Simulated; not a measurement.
The parent structure is GaN in the wurtzite structure (space group P6_3mc, No. 186; a = 3.2184 Å, c = 5.2432 Å). Axes: x lies along a and z along c of the hexagonal cell.

The values are results of DFT with PBE, PAW potentials and a 420 eV plane-wave cutoff, scalar-relativistic without spin-orbit coupling, not measurements.

Strains are applied to the cell and any free atomic positions relax.

One change was made to it. Results:

| quantity | base | after |
|---|---|---|
| hole mass | – | 0.15 mₑ along x, 1.3 mₑ along y, 2.2 mₑ along z (at Γ) |
| shortest interatomic distance | 1.967 Å | 1.957 Å |
| energy relative to the base (free energy F) | 0 meV/atom | +1.8 meV/atom |

Which of these changes matches the shifts?
A. uniaxial strain ε_xx = −3.00 %
B. uniaxial strain ε_xx = −2.40 %
C. uniaxial strain ε_xx = −1.20 %
D. uniaxial strain ε_xx = −0.60 %

C, uniaxial strain ε_xx = −1.20 %. For comparison, the energy relative to the base in the other runs: uniaxial strain ε_xx = −3.00 % gives +11 meV/atom; uniaxial strain ε_xx = −2.40 % gives +7.1 meV/atom; uniaxial strain ε_xx = −0.60 % gives +0.5 meV/atom.

The levels and masses belong to the bands next to the band gap. Masses are band curvatures over ±0.01 Å⁻¹ around the edge. Stability against distortions was not tested.
